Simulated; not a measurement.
**Pressure series in Na**

The reference is Na in the bcc (W type) structure (space group Im-3m, No. 229; a = 4.195 Å).

Cell and atoms are relaxed at each pressure.

Level of theory: Kohn–Sham DFT with the PBE functional, run with PAW and 420 eV plane waves, spin-orbit coupling left out.

Notes on the quantities. enthalpy: H = E + PV relative to the base's energy.

```json
[
 {"variant": "base", "enthalpy": "–", "density": "1.03 g/cm³"},
 {"variant": "pressure −1 GPa", "enthalpy": "-0.25 eV/atom", "density": "0.86 g/cm³"},
 {"variant": "pressure 0.3 GPa", "enthalpy": "+0.07 eV/atom", "density": "1.07 g/cm³"},
 {"variant": "pressure 0.7 GPa", "enthalpy": "+0.15 eV/atom", "density": "1.12 g/cm³"},
 {"variant": "pressure 1.5 GPa", "enthalpy": "+0.32 eV/atom", "density": "1.20 g/cm³"},
 {"variant": "pressure 3 GPa", "enthalpy": "+0.60 eV/atom", "density": "(withheld)"},
 {"variant": "pressure 5 GPa", "enthalpy": "+0.95 eV/atom", "density": "1.45 g/cm³"},
 {"variant": "pressure 7.5 GPa", "enthalpy": "+1.34 eV/atom", "density": "1.59 g/cm³"},
 {"variant": "pressure 10 GPa", "enthalpy": "+1.70 eV/atom", "density": "1.71 g/cm³"}
]
```

What belongs in the blanks?


- pressure 3 GPa, density: 1.32 g/cm³

Load acts through the strain it causes; cell and atoms are relaxed under it. Stability against distortions was not tested. Competing high-pressure phases were not computed.
